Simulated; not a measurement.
## What strain tensor (xx, yy, zz, yz, xz, xy) = (−0.53, +0.10, +0.21, −1.01, −0.84, +1.24) % does to TaSi2

The parent structure is TaSi2 (space group P6_222, No. 180; a = 4.803 Å, c = 6.603 Å). Axes: x lies along a and z along c of the hexagonal cell.

Now apply this change: strain tensor (xx, yy, zz, yz, xz, xy) = (−0.53, +0.10, +0.21, −1.01, −0.84, +1.24) %; the atoms relax in the strained cell.

Calculations: DFT with PBE, PAW potentials and a 420 eV plane-wave cutoff, spin-orbit coupling left out. k-mesh 11×11×7 (Γ-centred); smearing 0.05 eV (Fermi–Dirac).

| quantity | base | changed | shift |
|---|---|---|---|
| space group | P6_222 (No. 180) | P1 (No. 1) | – |
| energy relative to the base (free energy F) | 0 meV/atom | +8.6 meV/atom | +8.6 meV/atom |
| pressure (mean of the normal stresses, compression positive) | 0.0 GPa | 0.5 GPa | +0.5 GPa |
| band gap | zero | zero | – |
| stress (xx, yy, zz, yz, xz, xy; compression positive) (rough) | – | (1.9, 0.1, -0.5, 2.6, 2.2, -3.5) GPa | – |

Cost of the whole job for the changed cell (relaxation, final SCF and bands): very roughly 12 core-minutes.

Without a gap, meshes like the base's 11×11×7 leave anisotropic stresses uncertain by several tenths of a GPa, and small strain energies with them. Stability against distortions was not tested. The final runs are not spin-polarised. An odd electron count without spin: TaSi2.
